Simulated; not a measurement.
**Amorphous Si₃₀N₄₅Ta₃**

A CHGNet melt-quench gave the starting glass, which DFT then relaxed. N atoms were pushed apart under 1.9 Å during the dynamics, to hinder bonds among them. The hot cell started wider than the set density and was brought back towards it in steps. It is the lowest in DFT energy of 2 quenches. It is a model cell: composition and starting density were chosen by hand, and all elements were melted together. No dispersion term was used.

Methods: PBE, scalar-relativistic without spin-orbit coupling; r2SCAN, scalar-relativistic without spin-orbit coupling; HSE06, scalar-relativistic without spin-orbit coupling. Geometry, pressure, stress and energy are those of the PBE run. Its sampling: a 2×2×2 Γ-centred mesh; Fermi-Dirac width 0.02 eV; no spin polarisation. Other functionals are single points at the zone centre (r2SCAN at 500 eV; exact exchange cut at the cell's faces), free to take moments where seeds were set. At PBE the levels at the filled edge of the gap are localised (band-tail or defect states), and the nearest spread-out levels lie 2.1 eV apart at the zone centre.

| Property | Result |
|---|---|
| Number of atoms in the cell | 78 |
| Density (held, not predicted) | 3.78 g/cm^3 |
| Volume per atom | 76.7 bohr^3 |
| Pressure on a 2×2×2 Γ-centred mesh | 3.42 GPa |
| Largest force and stress component on that mesh (the relaxation ran on the zone centre alone) | 0.22 eV/Å and 3.4 GPa |
| Energy relative to beta Si3N4 + Ta3N5 (Cmcm) (lowest mix at this level among the phases computed, not always the ambient ones) | 342 meV/atom |
| Level gap on a 2×2×2 Γ-centred mesh (PBE) | 1.83 eV |
| Level gap at the zone centre (PBE) | 1.88 eV |
| Level gap at the zone centre (r2SCAN) | 2.17 eV |
| Level gap at the zone centre (HSE06) | 3.03 eV |

Bonds are counted up to Si-Si 2.60 Å, Si-N 2.18 Å, Si-Ta 2.78 Å, N-N 1.70 Å, N-Ta 2.65 Å, Ta-Ta 3.12 Å. Two cations that share two anions don't count as bonded, nor two that share one unless they lie closer than Si-Si 2.38 Å, Si-Ta 2.71 Å, Ta-Ta 3.04 Å.

```json
{
 "Mean coordination of Si by anions": "4.07 (28 with 4, 2 with 5)",
 "Mean coordination of N": "3.07 (2 with 2, 38 with 3, 5 with 4)",
 "Mean coordination of Ta by anions": "5.33 (2 with 5, 1 with 6)",
 "Mean Si-N bond": "1.768 Å (spread 0.079 Å, 122 counted)",
 "Mean N-Ta bond": "2.083 Å (spread 0.179 Å, 16 counted)"
}
```

Its density started from a set value of 3.78 g/cm³. The quench (nominally 380 K/ps over its main leg) was far faster than any real one, so the model tends to hold more defects than a real film. One small periodic cell is one sample of the glass; other quenches scatter about these values. The volume was held where the preparation left it and the shape relaxed, at a PBE pressure of 3.4 GPa. Stress components on the final sampling reach 3.4 GPa. On a 2×2×2 Γ-centred mesh force components of up to 0.22 eV/Å stay, since the relaxation ran on the zone centre alone.
